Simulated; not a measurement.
## F on the 1x1 (100) surface of monoclinic HfO2 (cut with top plane 2 O), one in a 1x1 cell, started at the site 'top O'

Host crystal: monoclinic HfO2, with a band gap (PBE, scalar-relativistic without spin-orbit coupling).

Method: r2SCAN, at the PBE geometry (plane waves to 500 eV, PAW).

Model: 25-atom slab, 9.3 Å thick at the start under the adsorbate (thin: gaps and levels are the slab's own), 4x4x1 mesh, Fermi-Dirac 0.01 eV, dipole correction, single point; no symmetry held, on the structure that PBE left; spin-polarised, ending with about 1.0 μB a cell, a value that depends on the mesh; orders that need a larger cell were not tried, no spin-orbit, no U, no dispersion correction. The slab's highest filled and lowest empty levels nearly touch on its mesh. The program's check for a lower electronic state was not made. At the end it is bonded to Hf. In PBE it is, or lies within 0.03 eV of, the lowest of the starts that converged; the order may differ at this level.

```yaml
adsorption energy against ½ F2(g) at the same level: -1.94 eV
work_function_of_the_top_face: 9.07 eV
change_of_the_step_from_the_bottom_to_the_top_vacuum_level_against_the_clean_slab: 1.52 eV
height of the binding atom over the mean of the host atoms within 0.3 Å of the top one: 0.504 Å
nearest_host_atoms_of_the_binding_atom: Hf at 1.91 Å, O at 2.80 Å, O at 2.83 Å
caution: the clean host was not checked against rearrangement in a larger or rattled cell
note: in the relaxation the adsorbate left its starting site by 2.7 Å
cost: about 19 core-minutes (a rough figure)
```

A negative adsorption energy means that the adsorbate is more stable on the surface than in its reference.
